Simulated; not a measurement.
## Cl on the 1x1 (0001) surface of Ti3Al (cut with top plane Al + 3 Ti), one in a 1x1 cell, started at the site 'bridge Ti-Ti (span 3.0 Å)'

Host crystal: Ti3Al, a metal or without a clear band gap (PBE).

All values below come from PBE (plane waves to 420 eV, PAW).

Set-up: 17 atoms, 7.1 Å thick at the start under the adsorbate (thin: gaps and levels are the slab's own); mesh 6x6x1; 0.1 eV smearing; dipole correction on; 8 atoms held, the rest relaxed; symmetry of the start imposed; no spin, no spin-orbit, no U, no dispersion correction. At the end it is bonded to 3 Ti. In PBE it is, or lies within 0.03 eV of, the lowest of the starts that converged.

| Item | Value |
|---|---|
| adsorption energy against ½ Cl2(g) | -3.57 eV |
| work function of the top face | 4.33 eV |
| change of the work function | 0.032 eV |
| change of the step from the bottom to the top vacuum level, against the clean slab | 0.038 eV |
| energy released by relaxation | 0.63 eV |
| height of the binding atom over the mean of the host atoms within 0.3 Å of the top one | 1.822 Å |
| nearest host atoms of the binding atom | Ti at 2.52 Å, Ti at 2.52 Å, Ti at 2.53 Å |
| largest move of a host atom | 0.13 Å |
| caution | the clean host was not checked against rearrangement in a larger or rattled cell |
| note | in the relaxation the adsorbate left its starting site by 0.8 Å |
| cost | around 5 core-minutes (rough) |

A negative adsorption energy means that the adsorbate is more stable on the surface than in its reference.
